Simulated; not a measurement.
System: fluorite HgF₂. Method: r²SCAN-D4 (PAW).

Settings: plane-wave cutoff 560 eV, 10×10×10 k mesh, Fermi–Dirac smearing 0.01 eV, scalar-relativistic PAW data made under PBE.

Computed at the level's own relaxed cell.

### Question
Estimate the lattice constant a, equilibrium volume per atom, pressure derivative B′ of the bulk modulus and bulk modulus that the calculation returns.

### Answer

* **lattice constant a**: 5.534 Å
* **equilibrium volume per atom**: 14.12 Å³/atom
* **pressure derivative B′ of the bulk modulus**: 4.9
* **bulk modulus**: 108 GPa

Spin–orbit coupling is not included; it can shift volumes and moduli of such heavy elements.

Static lattice: no zero-point or thermal effects.
